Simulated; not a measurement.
The parent structure is a hypothetical cubic polymorph of Si3N4 with four-coordinate Si (space group I-43d, No. 220; a = 6.455 Å), not the known α, β or spinel phase.

Calculations: PBEsol, scalar-relativistic without spin-orbit coupling.

Base values:

* **Band gap**: 3.97 eV
* **Density**: 3.46 g/cm³
* **Smallest direct gap**: 4.14 eV

One thing is altered: a hydrostatic pressure of 7.5 GPa.

**Question.** What happens to the band gap, density and smallest direct gap?

**Answer.** The band gap rises by 0.04 eV, from 3.97 eV to 4.01 eV; the density grows by 0.10 g/cm³ (3.46 g/cm³ → 3.56 g/cm³); the smallest direct gap goes up by 0.08 eV (4.14 eV → 4.22 eV).

Load acts through the strain it causes; cell and atoms are relaxed under it. Stability against distortions was not tested. No other phases were tried under pressure.
